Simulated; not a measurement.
The parent structure is SrVO₃ in the cubic perovskite structure (space group Pm-3m, No. 221; a = 3.8094 Å).

Structures relaxed with PBEsol, PAW, 420 eV (spin-orbit coupling left out).

Base:

Simulated powder pattern, Cu Kα1, λ = 1.54056 Å (kinematic, ideal powder, no thermal factors, no anomalous dispersion; the 8 strongest lines at most, above 2 %, up to 2θ = 90°):

| 2θ (°) | I/Imax (%) | hkl |
|---|---|---|
| 33.23 | 100 | (110) |
| 41.00 | 19 | (111) |
| 47.71 | 40 | (200) |
| 59.38 | 37 | (211) |
| 69.77 | 22 | (220) |
| 79.50 | 16 | (310) |
| 84.23 | 5.6 | (311) |
| 88.93 | 7.6 | (222) |

Now apply this change: Cd takes the place of V on all its sites, then cell and atoms are relaxed.

Q: Predict the new powder pattern.

A: 
Simulated powder pattern, Cu Kα1, λ = 1.54056 Å (kinematic, ideal powder, no thermal factors, no anomalous dispersion; the 8 strongest lines at most, above 2 %, up to 2θ = 90°):

```json
[
 {"2θ (°)": "21.63", "I/Imax (%)": "7.1", "hkl": "(100)"},
 {"2θ (°)": "30.78", "I/Imax (%)": "100", "hkl": "(110)"},
 {"2θ (°)": "44.09", "I/Imax (%)": "33", "hkl": "(200)"},
 {"2θ (°)": "54.74", "I/Imax (%)": "39", "hkl": "(211)"},
 {"2θ (°)": "64.12", "I/Imax (%)": "20", "hkl": "(220)"},
 {"2θ (°)": "72.81", "I/Imax (%)": "17", "hkl": "(310)"},
 {"2θ (°)": "81.10", "I/Imax (%)": "6.5", "hkl": "(222)"},
 {"2θ (°)": "89.21", "I/Imax (%)": "21", "hkl": "(321)"}
]
```

The indices refer to each structure's own conventional cell; one index is shown for lines that coincide.

Stability against distortions was not tested. As relaxed here, SrCdO3 is a hypothetical phase, not in the database extracts checked. Seeded moments were not kept for the base. No Hubbard U is applied, and correlation can decide whether such a compound is a metal. All final runs are without spin polarisation. An odd electron count without spin: SrVO3.
